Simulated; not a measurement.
# Thermal expansion of Rb₂S (anti-fluorite, Fm-3m)

Method: quasi-harmonic lattice dynamics, PBE; phonon mesh 3×3×3, k mesh 6×6×6. The cell is a database entry relaxed within its symmetry; it need not be the phase found at ambient conditions. Dynamical quadrupoles are not included in the interpolation of the phonons between the solved wave vectors.

```
T (K)  α_L (10⁻⁶/K)  C_P (J/mol/K)  bulk modulus B_T (GPa)     γ
-----  ------------  -------------  ----------------------  ----
100            28.8           65.0                    14.8  1.46
200            34.8           74.2                    14.0  1.50
300            38.4           77.4                    13.1  1.54
400            42.0           80.0                    12.2  1.57
500            46.5           82.8                    11.2  1.62
600            52.6           86.3                    10.1  1.67
```

```yaml
conventional lattice constants at 300 K: a = 7.918 Å
entropy at 300 K: 149.6 J/(mol K)
adiabatic bulk modulus at 300 K: 13.8 GPa
bulk_modulus_without_vibrations: 15.7 GPa
zero_point_volume_expansion: 0.66 %
```

No phase change or melting is allowed for: the numbers belong to this structure as given.
